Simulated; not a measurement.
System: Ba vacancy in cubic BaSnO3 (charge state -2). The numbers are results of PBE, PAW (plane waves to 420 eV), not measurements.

Cell of 60 host sites held at the relaxed PBE lattice; one k-point at (0.250, 0.250, 0.250); Fermi-Dirac width 0.05 eV, spin-restricted; finite-size errors left in. Static, classical nuclei. Spin-orbit coupling is left out. PBE gaps are too small, and in this host the defect's levels may merge with the bands. The host phase is not the lowest at 0 K, so the defect can set off distortions of the whole cell. The charge state is imposed; whether it is stable for some Fermi level was not computed. Forms of the defect that were not tried may lie lower.

Barriers: single points on a 2×2×2 k-point mesh shifted by half a step at the bands' geometries.

Relaxed starting cell (atoms counted from 1):

```xyz
59
Lattice="8.3519 0.0000 0.0000 0.0000 8.3519 0.0000 0.0000 0.0000 12.5279" Properties=species:S:1:pos:R:3 pbc="T T T"
Ba    -0.0038     0.0025     4.1254
Ba    -0.0039     0.0015     8.3942
Ba    -0.0037     4.1785    -0.0040
Ba    -0.0032     4.1778     4.1502
Ba    -0.0048     4.1784     8.3689
Ba     4.1730     0.0019    -0.0040
Ba     4.1723     0.0021     4.1416
Ba     4.1717     0.0019     8.3781
Ba     4.1719     4.1779    -0.0046
Ba     4.1716     4.1782     4.1150
Ba     4.1722     4.1775     8.4044
Sn     2.0606     2.0676     2.0518
Sn     2.0847     2.0903     6.2598
Sn     2.0603     2.0672    10.4678
Sn     2.0593     6.2903     2.0523
Sn     2.0845     6.2659     6.2597
Sn     2.0586     6.2901    10.4672
Sn     6.2854     2.0660     2.0523
Sn     6.2596     2.0901     6.2598
Sn     6.2852     2.0659    10.4671
Sn     6.2838     6.2887     2.0517
Sn     6.2594     6.2657     6.2597
Sn     6.2836     6.2884    10.4675
O      2.1303     0.0026     2.1851
O      2.2282     0.0068     6.2594
O      2.1260     0.0015    10.3356
O      2.1439     4.1810     2.1095
O      1.9253     4.1732     6.2607
O      2.1457     4.1814    10.4093
O      6.2153     0.0023     2.1833
O      6.1161    -0.0027     6.2604
O      6.2172     0.0018    10.3337
O      6.2017     4.1753     2.1098
O      6.4186     4.1828     6.2582
O      6.1973     4.1746    10.4100
O     -0.0009     2.2317     2.1652
O     -0.0085     1.9189     6.2613
O     -0.0014     2.2332    10.3541
O     -0.0059     6.1259     2.1663
O      0.0008     6.4368     6.2579
O     -0.0072     6.1215    10.3557
O      4.1714     2.0545     2.1153
O      4.1765     2.2443     6.2590
O      4.1710     2.0502    10.4060
O      4.1730     6.3027     2.1134
O      4.1676     6.1116     6.2612
O      4.1734     6.3048    10.4035
O      2.1834     2.1840    -0.0042
O      2.0827     2.0972     4.1752
O      2.0848     2.0958     8.3450
O      2.1796     6.1803    -0.0043
O      2.0837     6.2593     4.1757
O      2.0804     6.2609     8.3438
O      6.1653     2.1756    -0.0042
O      6.2627     2.0949     4.1756
O      6.2612     2.0974     8.3438
O      6.1608     6.1725    -0.0043
O      6.2592     6.2604     4.1746
O      6.2622     6.2584     8.3442
```
Cell charge -2.

End state 1 differs by these moves (Å; atoms that move under 0.08 Å are left out):

```
atom  element     Δx     Δy     Δz
----  -------  -----  -----  -----
1          Ba   0.00   0.00  -4.09
2          Ba   0.00   0.00  -0.10
11         Ba   0.00   0.00  -0.12
24          O   0.00   0.00  -0.21
25          O  -0.10   0.00   0.09
26          O   0.10   0.00   0.09
28          O   0.22   0.01   0.02
29          O  -0.22   0.00   0.02
30          O   0.00   0.00  -0.21
31          O   0.10   0.00   0.09
32          O  -0.10   0.00   0.10
34          O  -0.22  -0.01   0.02
35          O   0.22   0.00   0.02
36          O   0.00   0.00  -0.17
37          O   0.01   0.31   0.07
38          O   0.00  -0.31   0.08
39          O   0.00   0.00  -0.17
40          O  -0.01  -0.31   0.08
41          O   0.00   0.32   0.07
43          O   0.00  -0.19   0.03
44          O   0.00   0.19   0.02
46          O   0.00   0.19   0.02
47          O   0.00  -0.19   0.02
48          O  -0.10  -0.09  -0.01
49          O   0.10   0.09  -0.01
51          O  -0.10   0.08  -0.01
52          O   0.10  -0.08  -0.01
54          O   0.10  -0.08  -0.01
55          O  -0.10   0.08  -0.01
57          O   0.10   0.09  -0.01
58          O  -0.10  -0.09  -0.01
```

Estimate the forward and backward barriers to end state 1 that PBE, PAW returns for this input.

forward 4.19 eV, backward 4.19 eV; at the saddle point atom 1 has neighbours 4 O at 2.44; 4 Sn at 3.07 Å. The saddle point's order was not checked, and it lies on a symmetry element of the cell, where a band can be held.
